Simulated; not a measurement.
The parent structure is HgS in the zinc blende structure (space group F-43m, No. 216; a = 5.8759 Å).

One thing is altered: a hydrostatic pressure of 22.5 GPa.

Levels (PAW): PBEsol (420 eV, spin-orbit coupling left out); r2SCAN (500 eV, no spin-orbit coupling).

The geometry is relaxed with PBEsol.

```
Quantity           Result
---------------  --------
PBEsol pressure  22.5 GPa
PBEsol band gap      zero
```

With r2SCAN at the same geometry, the pressure goes up by 3.3 GPa (22.5 GPa → 25.8 GPa); the band gap goes from zero to 0.08 eV.

Single points use the geometry relaxed with PBEsol. Their cutoffs differ, which shifts pressures a little. Spin-orbit coupling, missing from the scalar runs, can matter with Hg. Load acts through the strain it causes; cell and atoms are relaxed under it. Whether these cells are dynamically stable was not tested. Tetrahedral semiconductors of this kind turn to denser phases somewhere between about 1 and 50 GPa; those were not computed, so compressed cells here can lie past the real transition. All final runs are without spin polarisation. A zero or small gap of HgS can be the functional's error rather than a property of the material.
